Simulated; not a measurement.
**O on the 1x1 (111) surface of rock-salt TiN (cut with top plane Ti), one in a 1x1 cell, started at the site 'bridge Ti-Ti (span 3.0 Å)'**

Host crystal: rock-salt TiN, a metal or without a clear band gap (PBE).

Computed with PBE (plane waves to 420 eV, PAW).

Model: 8-atom slab, 7.2 Å thick at the start under the adsorbate (thin: gaps and levels are the slab's own), 10x10x1 mesh, Fermi-Dirac 0.1 eV, dipole correction, 3 atoms held, the rest relaxed; held to the start's symmetry, so lower structures may exist; no spin, no spin-orbit, no U, no dispersion correction. At the end it is bonded to 3 Ti. In PBE it is, or lies within 0.03 eV of, the lowest of the starts that converged.

```json
{
  "adsorption energy against ½ O2(g)": "-489 kJ/mol",
  "work_function_of_the_top_face": "5.70 eV",
  "change_of_the_work_function": "1.06 eV",
  "change_of_the_step_from_the_bottom_to_the_top_vacuum_level_against_the_clean_slab": "1.08 eV",
  "energy_released_by_relaxation": "3.43 eV",
  "height of the binding atom over the mean of the host atoms within 0.3 Å of the top one": "0.937 Å",
  "nearest_host_atoms_of_the_binding_atom": "Ti at 1.97 Å, N at 2.79 Å, Ti at 3.42 Å",
  "largest_move_of_a_host_atom": "0.12 Å",
  "note": "in the relaxation the adsorbate left its starting site by 0.9 Å",
  "cost": "very roughly 100 core-seconds"
}
```

A negative adsorption energy means that the adsorbate is more stable on the surface than in its reference.
